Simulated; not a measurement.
Consider HfO₂ (space group P4_2/nmc, No. 137; a = 3.605 Å, c = 5.265 Å). Axes: x, y, z lie along a, b, c of the conventional cell.

Calculations: DFT with PBE, PAW potentials and a 420 eV plane-wave cutoff, without spin-orbit coupling, earlier PAW set.

Before the change:

| Item | Value |
|---|---|
| Smallest direct gap | 4.73 eV |

Now apply this change: the cell is compressed by 3.20 % along y with no lateral relaxation, atoms relaxed at fixed cell.

Q: How does this affect the energy relative to the base, smallest direct gap and stress?

A: The energy grows by 14 meV/atom; the smallest direct gap falls by 0.07 eV, from 4.73 eV to 4.66 eV; the stress (xx, yy, zz, yz, xz, xy; compression positive) comes out as (7.76, 12.45, 2.42, 0.00, 0.00, 0.00) GPa.

Spin-orbit coupling, missing from the scalar runs, can matter with Hf. The cells carry an imposed strain or load. No phonon test of stability was made. This is not the structure that HfO2 has at room temperature and ambient pressure.
